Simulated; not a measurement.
System: antifluorite K₂O. Method: Hartree–Fock (plane waves, PAW).

Numerical settings: plane-wave cutoff 460 eV, 8×8×8 k mesh, Fermi–Dirac smearing 0.01 eV, scalar-relativistic PAW data made under PBE.

The cell has the measured lattice parameters. Conventional cell: a = 6.4401 Å, b = 6.4401 Å, c = 6.4401 Å, α = 90.00°, β = 90.00°, γ = 90.00°.

```
K2O
1.0
    0.00000     3.22005     3.22005
    3.22005     0.00000     3.22005
    3.22005     3.22005     0.00000
K O
2 1
Direct
  0.25000   0.25000   0.25000
  0.75000   0.75000   0.75000
  0.00000   0.00000   0.00000
```

Task: List the 11 lowest band energies at Γ above −25 eV (eV, relative to the valence band maximum), grouping those that round alike.

Result: At Γ: -19.92, -15.99 (×3), -15.21 (×3), -0.46 (×3), 10.03.

Note: the run warned that its exchange threshold was loose for the stress; cell and atoms aren't relaxed at this level (pressure 0.7 GPa).
